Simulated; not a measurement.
Defect migration in rutile SnO2: interstitial O, charge state -2. The step: several atoms move together, O the farthest; the atom moves 0.83 Å along (0.04, -0.09, -0.21) of the unit cell; the moving atom starts with neighbours O at 2.41, O at 2.43, O at 2.50, O at 2.54; Sn at 2.10, Sn at 2.24, Sn at 2.27 Å and ends with O at 2.29, 2 O at 2.42, O at 2.59, O at 2.71; Sn at 2.10, Sn at 2.17, Sn at 2.18, Sn at 2.68 Å. A PBE band (plane-wave PAW, one k-point at (0.250, 0.250, 0.250), 72 host sites, 57 SCF runs with any check of the saddle's order, static, no finite-size correction) gives a forward barrier of 0.081 eV. The program found a first-order saddle point. The charge state is imposed; whether it is stable for some Fermi level was not computed. Sites that were not tried may lie lower.

Single points at the band's start and saddle point can refine it. Rough cost of one point, in units of the band's mean SCF on the same machine:

```tsv
Level	Cost of one point
PBE, a 2×2×2 k-point mesh shifted by half a step	about 3
r2SCAN at 500 eV, one k-point at (0.250, 0.250, 0.250)	under 2
```

### Question
Which of these move the barrier by more than 0.1 eV, and how far does each move it?

### Answer
Not one does. PBE, a 2×2×2 k-point mesh shifted by half a step: 0.00 eV; r2SCAN at 500 eV, one k-point at (0.250, 0.250, 0.250): -0.02 eV. Each functional is compared with PBE at the same k-points.

The program is a code for electronic structure.
